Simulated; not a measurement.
Pressure series in Mg2Ge

Base system: Mg₂Ge in the anti-fluorite structure (space group Fm-3m, No. 225).

```
CELL_PARAMETERS angstrom
      0.00000     3.18355     3.18355
      3.18355     0.00000     3.18355
      3.18355     3.18355     0.00000
ATOMIC_POSITIONS crystal
  Ge 0.00000 0.00000 0.00000
  Mg 0.25000 0.25000 0.25000
  Mg 0.75000 0.75000 0.75000
```

Cell and atoms are relaxed at each pressure.

The values are results of r2SCAN/PAW, spin-orbit coupling left out, not measurements.

Two rows of this table had their results exchanged by mistake.

| pressure | volume per atom (Å³) | shortest distance (Å) | band gap |
|---|---|---|---|
| pressure −2 GPa | 22.36 | 2.793 | 0.47 eV |
| pressure −1 GPa | 21.92 | 2.774 | 0.45 eV |
| pressure 0.3 GPa | 21.39 | 2.752 | 0.43 eV |
| pressure 0.7 GPa | 21.25 | 2.746 | 0.43 eV |
| pressure 1.5 GPa | 20.97 | 2.734 | 0.42 eV |
| pressure 3 GPa | 20.48 | 2.713 | 0.40 eV |
| pressure 5 GPa | 18.77 | 2.634 | 0.32 eV |
| pressure 7.5 GPa | 19.30 | 2.659 | 0.34 eV |
| pressure 10 GPa | 19.92 | 2.687 | 0.37 eV |

Question: Which two?

Answer: The rows for pressure 5 GPa and pressure 10 GPa: the volume has to fall steadily with pressure, so 19.92 Å³ belongs to pressure 5 GPa and 18.77 Å³ to pressure 10 GPa.

Load acts through the strain it causes; cell and atoms are relaxed under it. Stability against distortions was not tested. Competing high-pressure phases were not computed.
